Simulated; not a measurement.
LiCl (rock salt), cell Li32Cl32, started from the crystal [in the run: it stayed crystalline; mean temperature 298 K (target 300 K)]; MD at a mean temperature of 298 K and a mean pressure of 0.1 GPa, 1.5 ps sampled (in preparation the cell's shape was held), k-points: Γ only, no spin polarisation or spin-orbit coupling.

Prepared at the same level. Nuclei are classical, so zero-point motion is missing. On the run's last frame a denser k-mesh moved the forces by 0.004 eV/Å rms, the static pressure by -0.16 GPa and the free energy by -4 meV/atom, which is about how far such values are converged. Warnings of the run: stress scf threshold loose, symmetry auto disabled.

Q: Estimate the density; Kohn-Sham gap at the supercell's Γ point, along the run; Li-Cl-Li angle that r2SCAN returns for this input.

A: 
| Item | Result |
|---|---|
| density | 2.02 g/cm³ |
| Kohn-Sham gap at the supercell's Γ point, along the run | mean 6.70 eV, spread 0.05, from 6.52 to 6.80 eV |
| Li-Cl-Li angle | mean 106°, spread 33°, most frequent near 88° |
